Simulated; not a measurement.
A structure of (Ga,Al)2O3 alloy cell Al3Ga5O12 (beta-gallia start) off equilibrium:

```
CELL_PARAMETERS angstrom
      0.00000    -6.04674     0.00000
     11.89727     0.00000    -2.93050
     -0.00318     0.00000     5.79936
ATOMIC_POSITIONS crystal
  Al 0.00000 0.09652 0.80186
  Al 0.50000 0.09652 0.80186
  Ga 0.25000 0.58454 0.78909
  Ga 0.75000 0.58454 0.78909
  Ga 0.00000 0.91517 0.20935
  Ga 0.50000 0.91517 0.20935
  Ga 0.25000 0.40221 0.19674
  Ga 0.75000 0.40221 0.19674
  Ga 0.00000 0.65598 0.31413
  Ga 0.50000 0.65598 0.31413
  Al 0.25000 0.16011 0.31688
  Al 0.75000 0.16011 0.31688
  Al 0.00000 0.33559 0.67851
  Al 0.50000 0.33559 0.67851
  Ga 0.25000 0.84929 0.68811
  Ga 0.75000 0.84929 0.68811
  O  0.00000 0.16250 0.11352
  O  0.50000 0.16250 0.11352
  O  0.25000 0.66252 0.10455
  O  0.75000 0.66252 0.10455
  O  0.00000 0.84134 0.89366
  O  0.50000 0.84134 0.89366
  O  0.25000 0.33085 0.87798
  O  0.75000 0.33085 0.87798
  O  0.00000 0.17375 0.56716
  O  0.50000 0.17375 0.56716
  O  0.25000 0.67184 0.56267
  O  0.75000 0.67184 0.56267
  O  0.00000 0.83145 0.44067
  O  0.50000 0.83145 0.44067
  O  0.25000 0.32071 0.43695
  O  0.75000 0.32071 0.43695
  O  0.00000 0.49177 0.25212
  O  0.50000 0.49177 0.25212
  O  0.25000 0.00491 0.26369
  O  0.75000 0.00491 0.26369
  O  0.00000 0.49299 0.73795
  O  0.50000 0.49299 0.73795
  O  0.25000 0.01596 0.75441
  O  0.75000 0.01596 0.75441
```

The numbers are results of PBE (plane waves to 420 eV, PAW), not measurements. No spin–orbit coupling. Its k-point mesh 4×2×4, Fermi–Dirac width 0.01 eV.

Q: What forces act on the atoms (eV/Å, in the order given), and what is the pressure?

A: 
```json
[
 {"atom": "Al1", "Fx": "0.090", "Fy": "0.000", "Fz": "-0.006"},
 {"atom": "Al2", "Fx": "0.090", "Fy": "0.000", "Fz": "-0.006"},
 {"atom": "Ga3", "Fx": "-0.240", "Fy": "0.000", "Fz": "-0.001"},
 {"atom": "Ga4", "Fx": "-0.240", "Fy": "0.000", "Fz": "-0.001"},
 {"atom": "Ga5", "Fx": "0.290", "Fy": "0.000", "Fz": "0.011"},
 {"atom": "Ga6", "Fx": "0.290", "Fy": "0.000", "Fz": "0.011"},
 {"atom": "Ga7", "Fx": "0.002", "Fy": "0.000", "Fz": "0.058"},
 {"atom": "Ga8", "Fx": "0.002", "Fy": "0.000", "Fz": "0.058"},
 {"atom": "Ga9", "Fx": "0.072", "Fy": "0.000", "Fz": "0.029"},
 {"atom": "Ga10", "Fx": "0.072", "Fy": "0.000", "Fz": "0.029"},
 {"atom": "Al11", "Fx": "0.042", "Fy": "0.000", "Fz": "-0.002"},
 {"atom": "Al12", "Fx": "0.042", "Fy": "0.000", "Fz": "-0.002"},
 {"atom": "Al13", "Fx": "-0.079", "Fy": "0.000", "Fz": "0.050"},
 {"atom": "Al14", "Fx": "-0.079", "Fy": "0.000", "Fz": "0.050"},
 {"atom": "Ga15", "Fx": "-0.083", "Fy": "0.000", "Fz": "-0.018"},
 {"atom": "Ga16", "Fx": "-0.083", "Fy": "0.000", "Fz": "-0.018"},
 {"atom": "O17", "Fx": "0.001", "Fy": "0.000", "Fz": "-0.019"},
 {"atom": "O18", "Fx": "0.001", "Fy": "0.000", "Fz": "-0.019"},
 {"atom": "O19", "Fx": "0.113", "Fy": "0.000", "Fz": "0.003"},
 {"atom": "O20", "Fx": "0.113", "Fy": "0.000", "Fz": "0.003"},
 {"atom": "O21", "Fx": "-0.123", "Fy": "0.000", "Fz": "0.014"},
 {"atom": "O22", "Fx": "-0.123", "Fy": "0.000", "Fz": "0.014"},
 {"atom": "O23", "Fx": "-0.006", "Fy": "0.000", "Fz": "-0.083"},
 {"atom": "O24", "Fx": "-0.006", "Fy": "0.000", "Fz": "-0.083"},
 {"atom": "O25", "Fx": "-0.038", "Fy": "0.000", "Fz": "0.052"},
 {"atom": "O26", "Fx": "-0.038", "Fy": "0.000", "Fz": "0.052"},
 {"atom": "O27", "Fx": "0.168", "Fy": "0.000", "Fz": "0.006"},
 {"atom": "O28", "Fx": "0.168", "Fy": "0.000", "Fz": "0.006"},
 {"atom": "O29", "Fx": "-0.215", "Fy": "0.000", "Fz": "-0.033"},
 {"atom": "O30", "Fx": "-0.215", "Fy": "0.000", "Fz": "-0.033"},
 {"atom": "O31", "Fx": "0.035", "Fy": "0.000", "Fz": "-0.049"},
 {"atom": "O32", "Fx": "0.035", "Fy": "0.000", "Fz": "-0.049"},
 {"atom": "O33", "Fx": "-0.023", "Fy": "0.000", "Fz": "0.041"},
 {"atom": "O34", "Fx": "-0.023", "Fy": "0.000", "Fz": "0.041"},
 {"atom": "O35", "Fx": "-0.232", "Fy": "0.000", "Fz": "0.044"},
 {"atom": "O36", "Fx": "-0.232", "Fy": "0.000", "Fz": "0.044"},
 {"atom": "O37", "Fx": "0.185", "Fy": "0.000", "Fz": "-0.045"},
 {"atom": "O38", "Fx": "0.185", "Fy": "0.000", "Fz": "-0.045"},
 {"atom": "O39", "Fx": "0.041", "Fy": "0.000", "Fz": "-0.052"},
 {"atom": "O40", "Fx": "0.041", "Fy": "0.000", "Fz": "-0.052"}
]
```

Pressure: 0.27 GPa.
